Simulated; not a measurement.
The starting structures come from a database of crystals and need not be the phases stable at ambient conditions.

 Where the default PAW files enter, the runs use the earlier of the program's two default sets.

Input:

```
CELL_PARAMETERS angstrom
      5.06907     0.00000     0.00000
     -2.53454     4.38994     0.00000
      0.00000     0.00000     8.55849
ATOMIC_POSITIONS crystal
  Si 0.66667 0.33333 0.93713
  Si 0.33333 0.66667 0.43713
  Si 0.66667 0.33333 0.56287
  Si 0.33333 0.66667 0.06287
  O  0.57874 0.57874 0.00000
  O  0.00000 0.57874 0.50000
  O  0.42126 0.00000 0.00000
  O  0.42126 0.42126 0.50000
  O  0.00000 0.42126 0.00000
  O  0.57874 0.00000 0.50000
  O  0.66667 0.33333 0.75000
  O  0.33333 0.66667 0.25000
```

Space group of this cell: P6_322. The cell is taken as given.

Method: r2SCAN (plane waves, PAW).

The current runs along the normal of the first two printed vectors; no spin-orbit coupling. Scaled by the factor s: all lengths (ions clamped). Meshes 12×12×4 and 12×12 across the current in all rows.

| s | mean pressure (GPa) | slowest mid-gap decay constant κ (1/Å) |
|---|---|---|
| 0.98 | 11.3 | 0.539 |
| 1.00 | 0.1 | 0.518 |
| 1.02 | -8.5 | ? |

Task: Take the slope of the slowest mid-gap decay constant κ against ln s from the two given rows, extrapolate to s = 1.02, and say what the run there gives.

Result: Slope = (0.539 − 0.518) / ln 0.98 = -1.04 1/Å. The line gives 0.518 + (-1.04) × ln 1.02 = 0.497 1/Å. The run gives 0.493 1/Å, 0.004 1/Å under the line, 21 % of the predicted step.
